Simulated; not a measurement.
**A computed series for CuI: alloy series**

The parent structure is CuI in the zinc blende structure (space group F-43m, No. 216; a = 6.021 Å).

The other end (x = 1) is CuCl in the zinc blende structure (space group F-43m, No. 216): 19.22 Å³/atom, gap 0.96 eV with r2SCAN.

Cl replaces a fraction x of I; each row is one arrangement (x, atoms in the cell, starting space group or random), fully relaxed.

Levels (PAW, earlier PAW set): r2SCAN (500 eV, no SOC); HSE06 (420 eV, no spin-orbit coupling).

Band gaps by level, all at the geometries relaxed with r2SCAN:

```json
[
 {"case": "base", "r2SCAN": "1.67 eV", "HSE06": "2.66 eV"},
 {"case": "x(Cl) = 0.25, 8 atoms, P-43m", "r2SCAN": "1.35 eV", "HSE06": "2.43 eV"},
 {"case": "x(Cl) = 0.5, 4 atoms, R3m", "r2SCAN": "0.89 eV", "HSE06": "1.98 eV"},
 {"case": "x(Cl) = 0.75, 8 atoms, Pmm2", "r2SCAN": "1.05 eV", "HSE06": "2.25 eV"},
 {"case": "x(Cl) = 0.75, 8 atoms, Amm2", "r2SCAN": "0.91 eV", "HSE06": "2.08 eV"}
]
```

Single points use the geometry relaxed with r2SCAN. Each cell is one ordered arrangement of few atoms, which overstates ordering effects compared with a random alloy. With I present, leaving out spin-orbit coupling can change the band edges. Whether these cells are dynamically stable was not tested. No Hubbard U is applied. The final runs are not spin-polarised.
